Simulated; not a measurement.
Consider TlBr in the CsCl type structure (space group Pm-3m, No. 221; a = 3.915 Å). Axes: x, y, z lie along the cube axes.

All numbers come from DFT with PBEsol, PAW potentials and a 420 eV plane-wave cutoff, without spin-orbit coupling.

Before the change:

| Property | Result |
|---|---|
| Band gap | 1.59 eV |
| Smallest direct gap | 1.59 eV |
| Electron mass | 0.14 mₑ along k, 0.20 mₑ across (at X) |
| Hole mass | 0.20 mₑ along k, 0.43 mₑ across (at X) |

Perturbation: uniaxial strain ε_zz = +2.50 %, all other strain components held at zero, atoms relaxed at fixed cell.

**Question.** What does the calculation give for the band gap, smallest direct gap, electron mass, energy relative to the base and hole mass after the change?

**Answer.** The band gap falls by 0.03 eV to 1.56 eV; the smallest direct gap goes up by 0.05 eV (1.59 eV → 1.64 eV); the electron mass goes from 0.14 mₑ along k, 0.20 mₑ across (at X) to 0.14 mₑ along k, 0.21 mₑ across (at X); the energy grows by 2.5 meV/atom; the hole mass becomes 0.22 mₑ along k, 0.45 mₑ across (at Z, the zone-boundary point along the strained axis; the conduction band minimum stays at X, along y, so the gap is now indirect) (base: 0.20 mₑ along k, 0.43 mₑ across (at X)).

With Tl present, leaving out spin-orbit coupling can change the band edges. Masses are band curvatures over ±0.01 Å⁻¹ around the edge. Along k means along the line from Γ to the band edge. Stability against distortions was not tested.
